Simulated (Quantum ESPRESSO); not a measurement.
Convergence study of the plane-wave cutoff for MgH2 (Cmm2, 6 atoms in the cell)

```xyz
6
Lattice="3.2057 3.2057 0.0000 -3.2057 3.2057 0.0000 0.0000 0.0000 3.0291" Properties=species:S:1:pos:R:3 pbc="T T T"
Mg     0.0000     0.0000     0.0500
Mg     0.0000     3.2057     1.5145
H      0.0000     1.9491     0.0000
H      1.9491     3.2057     1.5145
H     -1.9491     3.2057     1.5145
H      0.0000     4.4623     0.0000
```

Method of the run: PBE, GBRV 1.5 ultrasoft (PBE) pseudopotentials (plane waves; Quantum ESPRESSO 7.5).

Base settings: ecutwfc = 40 Ry; ecutrho = 200 Ry; occupations = smearing; smearing = fermi-dirac; degauss = 0.000734986 Ry; potentials = {Mg: mg_pbe_v1.4.uspp.F.UPF, H: h_pbe_v1.4.uspp.F.UPF}; K_POINTS = automatic 2 2 3 0 0 0; conv_thr = 1e-08 Ry.

Moved along: ecutrho.

The second cell is the first with its lattice scaled by 0.98.

The mesh stays at the base's, so the ladder's end is converged at best in this setting alone.

Only quantities that move along the ladder and can be compared are tabulated; the gap is left out on so coarse a mesh.

The count of work is k-points × plane waves × bands × iterations; it is no time. 

The starting cell has typed, rounded lattice constants, without a prior relaxation at this level. Its lattice was rescaled by up to half a per cent. One atom was moved a little off its site on purpose.

| ecutwfc | free energy less the last step's (meV/atom) | energy of the compressed cell less the first (meV/atom) | pressure (GPa) | largest difference of a force vector from the last step's (eV/Å) | count of work / last |
|---|---|---|---|---|---|
| 14 Ry | 15474.92 | 446.68 | -738.40 | 0.264 | 0.057 |
| 16 Ry | 7953.41 | -39.67 | -437.01 | 0.066 | 0.070 |
| 18 Ry | 4003.66 | 280.28 | -251.00 | 0.064 | 0.082 |
| 20 Ry | 2119.48 | 16.92 | -149.29 | 0.016 | 0.096 |
| 22 Ry | 1060.02 | -29.95 | -84.84 | 0.009 | 0.11 |
| 24 Ry | 522.15 | -11.42 | -47.62 | 0.003 | 0.12 |
| 28 Ry | 110.17 | 5.43 | -13.54 | 0.001 | 0.16 |
| 32 Ry | 16.52 | 6.75 | -2.98 | 0.000 | 0.19 |
| 36 Ry | 3.35 | 4.88 | -0.66 | 0.000 | 0.23 |
| 40 Ry | 2.29 | 4.96 | -0.30 | 0.000 | 0.27 |
| 44 Ry | 2.07 | 4.94 | -0.38 | 0.000 | 0.31 |
| 48 Ry | 1.51 | 4.94 | -0.38 | 0.000 | 0.36 |
| 54 Ry | 1.06 | 4.95 | -0.35 | 0.000 | 0.42 |
| 60 Ry | 1.00 | 4.95 | -0.32 | 0.000 | 0.50 |
| 70 Ry | 0.58 | 4.93 | -0.39 | 0.000 | 0.62 |
| 80 Ry | 0.09 | 4.93 | -0.34 | 0.000 | 0.76 |
| 96 Ry | 0.00 | 4.92 | -0.30 | 0.000 | 1.0 |

Coarsest ecutwfc that holds the forces within 0.005 eV/Å of the last step, with all finer ones: 24 Ry, at 0.12 of the last step's count of work; the step before is off by 0.009 eV/Å.

Coarsest ecutwfc that holds the energy of the compressed cell less the first within 2 meV/atom of the last step, with all finer ones: 28 Ry, at 0.16 of the last step's count of work; the step before is off by 16 meV/atom.

Coarsest ecutwfc that holds the free energy within 5 meV/atom of the last step, with all finer ones: 36 Ry, at 0.23 of the last step's count of work; the step before is off by 17 meV/atom.

The energy difference between the two cells stays within 1 meV/atom of the last step's from 36 Ry on, the total only from 70 Ry on: much of the error is common to both cells and cancels.

Two neighbours can agree and both be off: 40 Ry and 44 Ry differ by 0.22 meV/atom in the free energy, yet lie about 2.1 meV/atom from the last step.

At the lowest cutoff the pressure lies 738 GPa under the last step's, the usual sign of Pulay stress in an incomplete plane-wave basis.
